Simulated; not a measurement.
Consider PbI$_{2}$ in the CdI2 type structure (space group P-3m1, No. 164; a = 4.560 Å, c = 7.054 Å).

One thing is altered: cell and atoms relaxed at a pressure of 2.1 GPa.

Levels (PAW): r2SCAN+rVV10 (500 eV, no spin-orbit coupling); HSE06+SOC (420 eV, spin-orbit coupling included).

The geometry is relaxed with r2SCAN+rVV10.

| Property | Result |
|---|---|
| r2SCAN+rVV10 band gap | 2.39 eV |

How does going to HSE06+SOC change the band gap?

The band gap shrinks by 0.609 eV, from 2.39 eV to 1.79 eV.

Single points use the geometry relaxed with r2SCAN+rVV10. Their cutoffs differ, which shifts pressures a little. HSE06 gaps are upper bounds (no full band path). The spin-orbit shifts are approximate. With I and Pb present, leaving out spin-orbit coupling can change the band edges. Load acts through the strain it causes; cell and atoms are relaxed under it. No phonon test of stability was made.
